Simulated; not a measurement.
## tetragonal PbTiO3 (0 0 1) on cubic SrTiO3 (0 0 1) (film strained to the substrate, faces as cut)

A periodic stack without vacuum, tetragonal PbTiO3 (0 0 1) on cubic SrTiO3 (0 0 1) (film strained to the substrate, faces as cut): substrate slab Sr3Ti4O11, film Pb3Ti3O9, surface cells [[0, 1], [-1, 0]] and [[0, 1], [-1, 0]], film strained by +2.5 and +2.5 %, faces OTi/OTi and O/Pb as cut (like faces can put a slab off its formula).

The start was prepared with a machine-learned potential, and the result is one local minimum, with the in-plane cell held and forces under 0.04 eV/Å; the film can end far from its bulk form.

Computed with PBE (plane waves to 420 eV, PAW). No spin–orbit coupling; the runs are not spin-polarised. Its k-point mesh 6×6×1, Fermi–Dirac width 0.05 eV.

```
Property                                                                                                           Value
--------------------------------------------------------------------------------  --------------------------------------
interface area                                                                                                   15.5 Å²
period                                                                                                           29.85 Å
gaps between the outermost planes at the two interfaces                                                  1.91 and 2.02 Å
Pb–Ti contacts across the interfaces within 1.22 times the sum of covalent radii                          4, mean 3.66 Å
Ti–Ti contacts across the interfaces within 1.22 times the sum of covalent radii                          1, mean 3.63 Å
O–Ti contacts across the interfaces within 1.22 times the sum of covalent radii                           1, mean 1.91 Å
two interfaces                                                                    unlike, so that offsets are their mean
```

```yaml
crystal:
  lattice:
    - [3.93491, 0.00050, 0.17314]
    - [0.00036, 3.93670, -0.04407]
    - [2.62813, 0.32095, 29.99613]
  atoms:
    - { symbol: Sr, position: [0.09233, 0.96361, 0.10995] }
    - { symbol: Ti, position: [0.66319, 0.46365, 0.03897] }
    - { symbol: O, position: [0.15748, 0.45894, 0.02707] }
    - { symbol: O, position: [0.65574, 0.95927, 0.02746] }
    - { symbol: O, position: [0.59856, 0.46263, 0.09781] }
    - { symbol: Sr, position: [0.94867, 0.96429, 0.24938] }
    - { symbol: Ti, position: [0.52162, 0.46405, 0.17663] }
    - { symbol: O, position: [0.03328, 0.46351, 0.16673] }
    - { symbol: O, position: [0.53355, 0.96347, 0.16675] }
    - { symbol: O, position: [0.46249, 0.46399, 0.23605] }
    - { symbol: Sr, position: [0.81840, 0.95454, 0.38756] }
    - { symbol: Ti, position: [0.38437, 0.46220, 0.31524] }
    - { symbol: O, position: [0.89162, 0.46543, 0.30550] }
    - { symbol: O, position: [0.39138, 0.96501, 0.30548] }
    - { symbol: O, position: [0.32180, 0.46579, 0.37471] }
    - { symbol: Ti, position: [0.28023, 0.42991, 0.45148] }
    - { symbol: O, position: [0.74717, 0.46284, 0.44103] }
    - { symbol: O, position: [0.25723, 0.97294, 0.44100] }
    - { symbol: Pb, position: [0.56119, 0.95711, 0.63980] }
    - { symbol: Ti, position: [0.12802, 0.45641, 0.57294] }
    - { symbol: O, position: [0.18939, 0.45494, 0.51535] }
    - { symbol: O, position: [0.11019, 0.95730, 0.59066] }
    - { symbol: O, position: [0.61039, 0.45726, 0.59065] }
    - { symbol: Pb, position: [0.40098, 0.95841, 0.79768] }
    - { symbol: Ti, position: [0.96723, 0.45823, 0.73087] }
    - { symbol: O, position: [0.02494, 0.45799, 0.67364] }
    - { symbol: O, position: [0.94767, 0.95853, 0.74820] }
    - { symbol: O, position: [0.44861, 0.45869, 0.74817] }
    - { symbol: Pb, position: [0.23114, 0.96016, 0.95936] }
    - { symbol: Ti, position: [0.80581, 0.45935, 0.88865] }
    - { symbol: O, position: [0.86348, 0.45907, 0.83143] }
    - { symbol: O, position: [0.78048, 0.96020, 0.90741] }
    - { symbol: O, position: [0.28106, 0.46014, 0.90726] }
```
